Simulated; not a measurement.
```xyz
45
Lattice="12.5097 0.0000 0.0000 -6.2548 10.8332 -0.0009 0.0000 -2.4082 9.5761" Properties=species:S:1:pos:R:3 pbc="T T T"
Bi    -0.0132     2.4124     1.9105
Bi    -2.0877     6.0097     1.9006
Bi    -4.1730     9.6240     1.9062
Bi     4.1223     2.3371     1.9537
Bi     2.0453     6.0421     1.8954
Bi     0.0019     9.6250     1.9070
Bi     8.3965     2.3892     1.9889
Bi     6.3014     6.0966     1.9740
Bi     4.1716     9.6291     1.9471
Bi    -0.0132     2.4015     7.6650
Bi    -2.0833     6.0181     7.6276
Bi     2.0453    -1.2281     7.6801
Bi     4.1223     2.4769     7.6219
Bi     2.0818     6.0233     7.6685
Bi     6.3014    -1.2826     7.6015
Bi     8.3965     2.4248     7.5866
Bi     6.2568     6.0222     7.6676
Bi    10.4219    -1.1957     7.6749
Se     6.2305     8.4081     9.6027
Se    10.4069     3.6111    -0.0003
Se     8.3578     7.2256    -0.0312
Se     4.1793    -0.0186    -0.0307
Se     2.0980     3.6111    -0.0003
Se    -0.0244     7.2391    -0.0281
Se     8.3578    -0.0035     0.0306
Te     6.2531     3.6111    -0.0003
Se     4.1793     7.2408     0.0301
Se    -0.0135    -0.0065     6.1063
Se    -2.0294     3.6240     6.0350
Se    -4.1940     7.2243     6.0853
Te     4.1549    -0.0064     5.8734
Se     2.0116     3.6417     6.0699
Se     0.0263     7.1590     6.0379
Se     8.3706    -0.0165     6.0645
Se     6.2693     3.6272     6.0838
Se     4.1684     7.2444     6.1070
Se    -0.0135     4.8205     3.4692
Se    -2.0864     8.4029     3.4676
Se     2.0116     1.1723     3.5057
Te     4.1549     4.8204     3.7021
Se     2.0608     8.4229     3.4894
Se     6.2693     1.1867     3.4917
Se     8.3706     4.8305     3.5110
Se     6.2812     8.4882     3.5368
Se    10.4803     1.1899     3.5405
```

The mixing enthalpy is taken against the end members in the tetradymite type, relaxed in the same cell and mesh.

Level of theory: PBE+D3(BJ) (plane waves to 420 eV, PAW). No spin–orbit coupling; with elements this heavy it can move edges by tenths of an eV. Its k-point mesh 2×2×3, Fermi–Dirac width 0.01 eV.

Question: Give the composition and order of this alloy cell, and its volume, bond lengths, mixing enthalpy and gap.

Answer: A 45-atom cell of Bi2(Te,Se)3 started in the tetradymite structure, site fractions Te 0.111, Se 0.889, short-range order -0.12 among the nearest mixed sites (0 is random, a negative value favours unlike neighbours), space group C2 at the end.
volume per atom: 28.84 Å³
Bi–Se bonds: 2.973 Å on average, from 2.857 to 3.097 (96)
Bi–Te bonds: 3.102 Å on average, from 3.034 to 3.175 (12)
mixing enthalpy per site of the mixed sublattice: 8 meV
departure of the mean lattice parameter from Vegard's line: under 0.15 %, inside the noise of the relaxations
PBE gap over the mesh and listed points off it: 0.18 eV
